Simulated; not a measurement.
Where the default PAW files enter, the runs use the earlier of the program's two default sets.

Given:

```
Al2O3
1.0
    4.80503     0.00000     0.00000
    2.40252     4.58684     0.00000
    2.40252     1.25840     3.96644
Al O
4 6
Cartesian
  2.40252   2.73778   0.58664
  7.20755   3.10746   3.37981
  4.80503   4.77169   1.39658
  4.80503   1.07356   2.56986
  4.06952   2.33446   3.74377
  5.54054   3.51078   0.22268
  3.87353   1.46131   0.99161
  5.73653   4.38393   2.97483
  6.47204   1.84656   2.20590
  3.13802   3.99869   1.76055
```

Space group of this cell: R-3c, corundum. The cell is taken as given; by r2SCAN its mean pressure is -7.1 GPa.

The numbers are results of r2SCAN (plane waves, PAW), not measurements.

The current runs along the normal of the first two printed vectors; no spin-orbit coupling. Scaled by the factor s: the length along the current (ions clamped). Meshes 8×8×8 and 8×8 across the current in all rows.

```
s     mean pressure (GPa)  slowest mid-gap decay constant κ (1/Å)
----  -------------------  --------------------------------------
0.97                  0.6                                   0.416
1.00                 -7.1                                   0.398
1.03                -13.4                                       ?
```

Question: Take the slope of the slowest mid-gap decay constant κ against ln s from the two given rows, extrapolate to s = 1.03, and say what the run there gives.

Answer: Slope = (0.416 − 0.398) / ln 0.97 = -0.591 1/Å. The line gives 0.398 + (-0.591) × ln 1.03 = 0.381 1/Å. The run gives 0.380 1/Å, which agrees with the line to about the last printed digit.
